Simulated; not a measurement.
# Ga2AsP (R3m, No. 160, 4 atoms in the cell; start mp-1224789)

All values below come from dielectric-dependent PBEsol hybrid (plane waves, PAW).

Run with plane-wave cutoff 460 eV, 8×8×8 k mesh, Fermi–Dirac smearing 0.01 eV, exact-exchange fraction 0.083 as found, scalar-relativistic PAW data made under PBE.

Cell (relaxed with PBEsol):

```cif
data_As3Ga6P3
_chemical_formula_sum 'Ga6 P3 As3'
_space_group_name_H-M_alt 'R3m :H'
_space_group_IT_number 160
_space_group_name_Hall 'R 3 -2"'
_cell_length_a 3.92247
_cell_length_b 3.92247
_cell_length_c 19.22675
_cell_angle_alpha 90.000
_cell_angle_beta 90.000
_cell_angle_gamma 120.000
loop_
_atom_site_label
_atom_site_type_symbol
_atom_site_symmetry_multiplicity
_atom_site_Wyckoff_symbol
_atom_site_fract_x
_atom_site_fract_y
_atom_site_fract_z
_atom_site_occupancy
Ga1 Ga 3 a 0.00000 0.00000 0.00250 1
Ga2 Ga 3 a 0.00000 0.00000 0.49742 1
P1 P 3 a 0.00000 0.00000 0.37489 1
As1 As 3 a 0.00000 0.00000 0.87519 1
```
(The calculation used a cell of 4 atoms; values per cell refer to that cell.)

```json
{
  "band_gap": "1.41 eV (on the SCF k mesh) (direct)"
}
```

Note: cell and atoms aren't relaxed at this level (pressure -0.5 GPa).

Spin–orbit coupling is not included.

Computing time: roughly 16 core-minutes.

A start named mp-… is a Materials Project structure, which need not be a measured phase.
